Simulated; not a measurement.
**Ge3N4 (P6₃/m, No. 176; cell taken from a computed entry)**

All values below come from r²SCAN (plane waves, PAW).

Settings: plane-wave cutoff 600 eV, 6×6×12 k mesh (along the axes of the cell as run), finite displacements, scalar-relativistic PAW data made under PBE.

Cell: relaxed at this level.

```json
{
 "electronic dielectric constant ε∞ (mean over three axes)": "4.77",
 "dielectric constant ε0 (ions relaxed) (mean over three axes)": "9.32"
}
```

Note: the relaxation could not lower the start's symmetry, so the cell can be a saddle point above a distorted one.

It cost very roughly 2.1 core-hours of CPU time.
